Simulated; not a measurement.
## Antifluorite Rb2S

Computed with B3LYP (VWN-RPA form) (plane waves, PAW).

Settings: plane-wave cutoff 460 eV, 6×6×6 k mesh, Fermi–Dirac smearing 0.01 eV, scalar-relativistic PAW data made under PBE.

Cell (relaxed at this level):

Rb2S is modelled in the cubic space group Fm-3m (No. 225), the anti-fluorite structure, Pearson symbol cF12. Cell: a = 7.8959 Å, b = 7.8959 Å, c = 7.8959 Å, α = 90.00°, β = 90.00°, γ = 90.00°. Rb on 8c is coordinated by 4 S at 3.419 Å (tetrahedral). S on 4a has 8 Rb at 3.419 Å (cubic). (Neighbours: up to the widest gap in distance over summed covalent radii, below 1.35, at either atom; cation-cation and far metal-metal contacts left out.)
(The calculation used a cell of 3 atoms; values per cell refer to that cell.)

```
Property                                                          Result
-------------------------------------------  ---------------------------
bulk modulus                                                    15.6 GPa
band gap                                     3.13 eV (on the SCF k mesh)
smallest direct gap on the k points sampled                      3.45 eV
pressure derivative B′ of the bulk modulus                           4.5
```

Note: the volume lies 10 % above that of the published cell.

Spin–orbit coupling is not included.

Static lattice: no zero-point or thermal effects.

It cost very roughly 18 core-minutes of CPU time.

The program is a first-principles code.
